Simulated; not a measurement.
Si on the (100) surface of germanium (2x1 monohydride; a constructed slab, bottom: dihydride, held), one in a cell of 66 Å², started at the site 'bridge H-H (span 4.1 Å)'

Method: PBE (plane waves to 420 eV, PAW).

Slab: 45 atoms, 12.3 Å thick at the start with caps and adatoms under the adsorbate (thin: gaps and levels are the slab's own); k 3x3x1, smearing 0.01 eV, dipole-corrected; 24 atoms held, the rest relaxed; symmetry of the start imposed; spin-polarised, no spin-orbit, no U, no dispersion correction. The starting moment vanished. At the end it is bonded to 3 Ge. In PBE this state lies 0.22 eV over the lowest of the starts that converged ('top H', where the adsorbate took H from the surface, giving HSi).

The energy of the end state, in which the adsorbate ended below the plane of the capping H atoms but above the top Ge atoms, against an atom in bulk silicon (not a free atom) is 2.30 eV, the change of the step from the bottom to the top vacuum level, against the clean slab comes out as 0.34 eV and the energy released by relaxation comes out as 1.48 eV. The height of the binding atom over the mean of the capping H atoms within 0.3 Å of the top one is -0.912 Å and the magnetic moment of the cell is 0.00 μB. The largest move of a host atom comes out as 1.14 Å. That atom is a capping H; the surface Ge dimers stay intact, and the energy includes the local distortion of the host around the Si atom. In the relaxation the adsorbate moved sideways from its starting site by 0.5 Å and also sank towards the surface. The cost is around 2.5 core-hours (rough).

A negative adsorption energy means that the adsorbate is more stable on the surface than in its reference.
